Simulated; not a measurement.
Surface energy of the (111) surface of ScAl3 in its 1x1 cell (cut with top plane 3 Al + Sc, bottom plane 3 Al + Sc), outermost plane spacing 2.37 Å in the ideal cut, worked from total energies, which count from the potentials' own zero.

Computed with PBE (plane waves to 420 eV, PAW).

Model: 32-atom slab, Al24Sc8, 16.6 Å thick at the start, 8x8x1 mesh, Fermi-Dirac 0.1 eV, dipole correction, all atoms relaxed; start symmetry kept, larger cells not searched; no spin, no spin-orbit, no U.

| quantity | value |
|---|---|
| slab, Al24Sc8 | -29996.6130 eV |
| bulk cell, Al3Sc, on the slab's in-plane mesh | -3750.1335 eV |
| area of one face | 29.204 Å² |

Problem. What surface energy follows, as the mean over the slab's two faces?

Solution. the slab holds N = 8 bulk cells, so E(slab) − N·E(bulk) = 4.455 eV. Divided by 2A = 58.41 Å² this is 76.3 meV/Å², and with 1 eV/Å² = 16.02 J/m², γ = 1.22 J/m².
